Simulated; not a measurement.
## Generalised stacking-fault line: LiCl (rock salt), {111} plane, cut in the gap of 1.49 Å between Cl and Li layers, slip along 1/2<110>

Level of theory: PBE (plane waves to 420 eV, PAW).

One fault in a tilted periodic cell of 12 layers (17.840 Å high, held); atoms relax along the normal alone, which with the held height raises the peaks somewhat. Slip vector 3.642 Å long. k-points: Γ-centred 8×8×2 mesh; occupations: Fermi-Dirac, 0.050 eV; spin polarisation not allowed. Spin-orbit coupling is left out.

(fraction of slip, γ (mJ/m²)): (0.000, 0); (0.083, 34); (0.167, 113); (0.250, 198); (0.333, 267); (0.417, 311); (0.500, 326); (0.583, 311); (0.667, 267); (0.750, 198); (0.833, 113); (0.917, 34)

The highest fault energy on the line comes out as 326 mJ/m² at 0.50 of the slip, the inner minima (faults that can rest on this line) comes out as none on the points computed and the steepest rise (ideal shear stress of rigid slip, from neighbouring points) is 2.8 GPa. The pressure of the held cell at the peak comes out as 1.05 GPa.
